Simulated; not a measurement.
## GaN, response to strain

Consider GaN in the zinc blende structure (space group F-43m, No. 216; a = 4.4981 Å). Axes: x, y, z lie along the cube axes.

Strains are applied to the cell and any free atomic positions relax.

Calculations: PBEsol (PAW; 420 eV plane waves; no spin-orbit coupling).

Notes on the quantities. pressure: mean of the normal stresses, compression positive; energy relative to the base: free energy F.

```tsv
change	pressure	volume per atom	band gap	energy relative to the base
base	0.00 GPa	11.38 Å³	1.70 eV	0 meV/atom
uniaxial strain ε_zz = −3.00 %	6.06 GPa	11.03 Å³	1.80 eV	+8.8 meV/atom
uniaxial strain ε_zz = −2.50 %	4.99 GPa	11.09 Å³	1.78 eV	+6.1 meV/atom
uniaxial strain ε_zz = −2.00 %	3.95 GPa	11.15 Å³	1.77 eV	+3.9 meV/atom
uniaxial strain ε_zz = −1.50 %	2.93 GPa	11.21 Å³	1.75 eV	+2.2 meV/atom
uniaxial strain ε_zz = −0.50 %	0.96 GPa	11.32 Å³	1.72 eV	+0.2 meV/atom
uniaxial strain ε_zz = +0.50 %	…	11.43 Å³	…	+0.2 meV/atom
uniaxial strain ε_zz = +1.50 %	-2.73 GPa	11.55 Å³	1.58 eV	+2.2 meV/atom
uniaxial strain ε_zz = +2.50 %	-4.44 GPa	11.66 Å³	1.50 eV	+5.9 meV/atom
uniaxial strain ε_zz = +3.00 %	-5.27 GPa	11.72 Å³	1.46 eV	+8.5 meV/atom
```

Problem. Some entries are withheld; estimate them.

Solution. 
- uniaxial strain ε_zz = +0.50 %, pressure: -0.93 GPa
- uniaxial strain ε_zz = +0.50 %, band gap: 1.66 eV

No phonon test of stability was made. This is not the structure that GaN has at room temperature and ambient pressure.
